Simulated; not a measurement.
**Effective masses and thermopower of Si under load (space group Imma)**

Consider the following.

```xyz
2
Lattice="0.0171 2.7373 2.7110 2.7373 0.0171 2.7110 2.7545 2.7545 0.0000" Properties=species:S:1:pos:R:3 pbc="T T T"
Si     1.3772     1.3772     1.3513
Si     0.0000     0.0000     0.0042
```

All values below come from r2SCAN with spin-orbit coupling, rigid bands (plane waves, PAW). Condition of this run: uniaxial stress along [110] of -2 GPa (compression positive) (the target of the relaxation). Cell: cell and atoms relaxed with r2SCAN, then loaded as said.

* **band gap**: 0.65 eV
* **electron conductivity mass (300 K, dilute)**: 0.21 (x), 0.21 (y), 1.08 (z) mₑ
* **hole conductivity mass (300 K, dilute)**: 0.34 mₑ along each of x, y and z, but not isotropic: the load makes holes heavier along [110] and lighter along [1-10] (electrons the other way round)
* **effective density of states N_c (300 K)**: 1.2e19 cm⁻³
* **effective density of states N_v (300 K)**: 1.0e19 cm⁻³
* **density-of-states mass, electrons**: 0.60 mₑ
* **density-of-states mass, holes**: 0.54 mₑ
* **Seebeck coefficient, n-type 1e19 cm⁻³, 300 K**: -260 μV/K
* **Seebeck coefficient, p-type 1e19 cm⁻³, 300 K**: 283 μV/K
* **best p-type power factor at 300 K for τ = 10 fs (best of x, y and z; densities from 1e16 to 1e21 cm⁻³ tried, whether or not they can be reached)**: 13.3 μW/(cm·K²) at 1e20 cm⁻³

Rigid bands; masses and Seebeck coefficients take one relaxation time τ for all states and one kind of carrier; polarons and phonon drag are left out.
